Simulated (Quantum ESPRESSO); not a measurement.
# Short convergence ladders for Y (P-3m1, 2 atoms in the cell)

```
CELL_PARAMETERS angstrom
      1.81953    -3.15151     0.00000
      1.81953     3.15151     0.00000
      0.00000     0.00000     5.71281
ATOMIC_POSITIONS crystal
  Y  0.33333 0.66667 0.25875
  Y  0.66667 0.33333 0.75000
```

Base method: PBE, GBRV 1.5 ultrasoft (PBE) pseudopotentials (plane waves; Quantum ESPRESSO).

Base settings: ecutwfc = 40 Ry; ecutrho = 320 Ry; occupations = smearing; smearing = gauss; degauss = 0.0073499 Ry; potentials = {Y: y_pbe_v1.4.uspp.F.UPF}; K_POINTS = automatic 5 5 3 0 0 0; conv_thr = 1e-10 Ry.

The count of work is k-points × plane waves × bands × iterations; it is no time. Core times come from one kind of shared machine, to one figure; runs under 30 s give none.

**Shifted k-point meshes**

Only quantities that move along the ladder and can be compared are tabulated.

```csv
K_POINTS,free energy less the last step's (meV/atom),pressure (GPa),largest difference of a force vector from the last step's (eV/Å),count of work / last,core time / last (rough)
automatic 2 2 1 1 1 1,441.03,6.41,0.214,0.0013,–
automatic 3 3 2 1 1 1,-6.69,0.24,0.006,0.0036,–
automatic 4 4 3 1 1 1,0.74,0.21,0.020,0.0097,–
automatic 6 6 3 1 1 1,-2.81,0.33,0.007,0.020,–
automatic 7 7 4 1 1 1,3.03,-0.03,0.005,0.034,–
automatic 9 9 5 1 1 1,-1.50,0.08,0.004,0.064,0.07
automatic 11 11 6 1 1 1,1.12,0.11,0.003,0.12,0.1
automatic 14 14 8 1 1 1,0.40,0.10,0.001,0.25,0.3
automatic 23 23 13 1 1 1,0.00,0.07,0.000,1.0,1
```

Coarsest K_POINTS that holds the pressure within 1 GPa of the last step, with all finer ones: automatic 3 3 2 1 1 1, at 0.0036 of the last step's count of work; the step before is off by 6.3 GPa.

Coarsest K_POINTS that holds the free energy within 1 meV/atom of the last step, with all finer ones: automatic 14 14 8 1 1 1, at 0.25 of the last step's count of work and about 0.3 of the last step's time; the step before is off by 1.1 meV/atom.

**The width of Fermi-Dirac smearing**

In this ladder: smearing = fd; K_POINTS = automatic 8 8 5 0 0 0.

Narrow widths need finer meshes than wide ones, so the last steps can hold mesh noise.

Only quantities that move along the ladder and can be compared are tabulated; pressure and forces are left out, as mesh noise rules them at narrow widths.

| degauss | free energy less the last step's (meV/atom) | energy extrapolated to zero width less the last step's (meV/atom) |
|---|---|---|
| 0.073499 Ry | -2101.93 | -352.91 |
| 0.036749 Ry | -612.62 | -55.85 |
| 0.02205 Ry | -237.22 | -27.24 |
| 0.0147 Ry | -111.40 | -16.19 |
| 0.0073499 Ry | -26.42 | -4.28 |
| 0.0036749 Ry | 0.00 | 0.00 |

Widest degauss that holds the energy extrapolated to zero width within 2 meV/atom: not settled: the last two steps still differ by 4.3 meV/atom, over half the tolerance, so the ladder does not show it.

Widest degauss that holds the free energy within 5 meV/atom: not settled: the last two steps still differ by 26 meV/atom, over half the tolerance, so the ladder does not show it.

The extrapolation to zero width removes most of the smearing's effect on the energy.

**The mesh under tetrahedron occupations**

In this ladder: occupations = tetrahedra_opt; smearing = default; degauss = default.

Only quantities that move along the ladder and can be compared are tabulated.

| K_POINTS | free energy less the last step's (meV/atom) | pressure (GPa) | largest difference of a force vector from the last step's (eV/Å) | count of work / last | core time / last (rough) |
|---|---|---|---|---|---|
| automatic 4 4 3 0 0 0 | 38.49 | -0.04 | 0.030 | 0.011 | – |
| automatic 5 5 3 0 0 0 | 32.41 | 0.25 | 0.015 | 0.015 | – |
| automatic 7 7 4 0 0 0 | 15.86 | 0.30 | 0.058 | 0.039 | – |
| automatic 8 8 5 0 0 0 | 10.22 | 0.10 | 0.019 | 0.056 | – |
| automatic 10 10 6 0 0 0 | 6.61 | 0.17 | 0.024 | 0.093 | – |
| automatic 13 13 7 0 0 0 | 4.28 | 0.11 | 0.008 | 0.18 | 0.2 |
| automatic 16 16 9 0 0 0 | 1.88 | 0.10 | 0.006 | 0.30 | 0.3 |
| automatic 20 20 11 0 0 0 | 0.70 | 0.08 | 0.002 | 0.55 | 0.6 |
| automatic 24 24 14 0 0 0 | 0.00 | 0.06 | 0.000 | 1.0 | 1 |

Coarsest K_POINTS that holds the free energy within 5 meV/atom of the last step, with all finer ones: automatic 13 13 7 0 0 0, at 0.18 of the last step's count of work and about 0.2 of the last step's time; the step before is off by 6.6 meV/atom.

Coarsest K_POINTS that holds the pressure within 0.2 GPa of the last step, with all finer ones: automatic 8 8 5 0 0 0, at 0.056 of the last step's count of work; the step before is off by 0.24 GPa.

On the base run: the starting cell has typed, rounded lattice constants, without a prior relaxation at this level. Its lattice was rescaled by up to half a per cent. One atom was moved a little off its site on purpose. Without a gap this mesh is coarse (it stands for a supercell whose shortest vector is 17 Å).

Left out of this page: 2 runs of the series outside the window shown, repeating another row's setting, or not comparable.
